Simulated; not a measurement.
Cubic perovskite CsCdF₃, treated with PBEsol+SOC (plane waves, PAW).

Excerpt of the program's output:

```
Crystal: 5 atoms, lattice volume = 87.018 Å³
Basis set: ecut = 520 eV, 2325 PW (Γ), exchange–correlation on 72×72×72 points (8 copies of the dense FFT grid, shifted against one another)
Bands: 60, of which v1, the nominal top of the filled ones, is band 50 counted from 1 (49 counted from 0)
Symmetry: 48 space group operations + 48 with time reversal
k-points: 35 of 512
Initial density: superposition of atomic densities (chi_scale 0.1, normalization cell, long waves kept (reshape's long-wave potential 0.00 eV rms))
Functional: x = pbesol(κ = 0.804, μ = 0.12345679012345678), c = pbesol(β = 0.046)
spin=Noncollinear: Resta preconditioning applied to the charge; magnetization (m_x, m_y, m_z) channels mix plain (no charge-response kernel on spin).
SCF 1 converged in 10 iterations: F = -16181.861335 eV  dr2 = 1.78e-10
SCF converged after 10 iterations
Free energy (F): -16181.861335 eV
Internal energy: -16181.861335 eV  (E = F + TS)
E sigma→0 (E₀):  -16181.861335 eV
Fermi energy:    6.935741 eV
--- Stress (GPa, compression-positive) ---
        1.325902      -0.000000       0.000000
        0.000000       1.325902       0.000000
        0.000000       0.000000       1.325902
  P = ⅓ Tr σ = 1.3259 GPa (13.259 kbar)
```

### Question
Write an input file that produces this run.

### Answer
One answer among several that fit: 
Input:
```yaml
crystal:
  lattice:
    - [4.4313457428, 0.0, 0.0]
    - [0.0, 4.4313457428, 0.0]
    - [0.0, 0.0, 4.4313457428]
  atoms:
    - { symbol: Cs, position: [0.0, 0.0, 0.0] }
    - { symbol: Cd, position: [0.5, 0.5, 0.5] }
    - { symbol: F, position: [0.5, 0.0, 0.5] }
    - { symbol: F, position: [0.0, 0.5, 0.5] }
    - { symbol: F, position: [0.5, 0.5, 0.0] }
basis:
  ecutwfc: 520
  ecutrho_ratio: 4
  xc_grid: 2
kpoints:
  mp_grid: { grid: [8, 8, 8] }
hamiltonian:
  xc: pbesol
  dispersion: none
  pseudopotentials: { kind: paw }
scf:
  occupations: { method: fermi_dirac, width: 0.01 }
  convergence: { dr2_threshold: 0.0000000005 }
output:
  forces: true
  stress: true
  eigenvalues: true
magnetization:
  noncollinear: true
  spin_orbit: true
```

The cell is one volume of an energy–volume scan, off the minimum.

The PAW data were made under PBE.

Note: this is a single point with the atoms at the ideal cubic positions, so a distorted cell could lie lower in energy.

Cost on a shared machine: about 40 core-seconds (a rough figure).
